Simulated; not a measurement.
Consider Mg2Ge in the anti-fluorite structure (space group Fm-3m, No. 225; a = 6.3671 Å).

Structures relaxed with r2SCAN (plane waves to 500 eV, PAW, no spin-orbit coupling).

Base:

Simulated powder pattern, Co Kα, λ = 1.79026 Å (kinematic, ideal powder, no thermal factors, no anomalous dispersion; the 8 strongest lines at most, above 2 %, up to 2θ = 90°):

```json
[
 {"2θ (°)": "28.19", "I/Imax (%)": "93", "hkl": "(111)"},
 {"2θ (°)": "32.66", "I/Imax (%)": "4.6", "hkl": "(200)"},
 {"2θ (°)": "46.86", "I/Imax (%)": "100", "hkl": "(220)"},
 {"2θ (°)": "55.59", "I/Imax (%)": "43", "hkl": "(311)"},
 {"2θ (°)": "68.44", "I/Imax (%)": "16", "hkl": "(400)"},
 {"2θ (°)": "75.58", "I/Imax (%)": "18", "hkl": "(331)"},
 {"2θ (°)": "87.06", "I/Imax (%)": "35", "hkl": "(422)"}
]
```

It is then changed as follows: cell and atoms relaxed at a pressure of 3 GPa.

After the change:

Simulated powder pattern, Co Kα, λ = 1.79026 Å (kinematic, ideal powder, no thermal factors, no anomalous dispersion; the 8 strongest lines at most, above 2 %, up to 2θ = 90°):

| 2θ (°) | d (Å) | I/Imax (%) | hkl |
|---|---|---|---|
| 28.66 | 3.617 | 93 | (111) |
| 33.21 | 3.132 | 4.6 | (200) |
| 47.68 | 2.215 | 100 | (220) |
| 56.58 | 1.889 | 43 | (311) |
| 69.72 | 1.566 | 16 | (400) |
| 77.05 | 1.437 | 18 | (331) |
| 88.86 | 1.279 | 35 | (422) |

The indices refer to the base's conventional cell; one index is shown for lines that coincide.

Load acts through the strain it causes; cell and atoms are relaxed under it. Whether these cells are dynamically stable was not tested.

The program is a first-principles code.
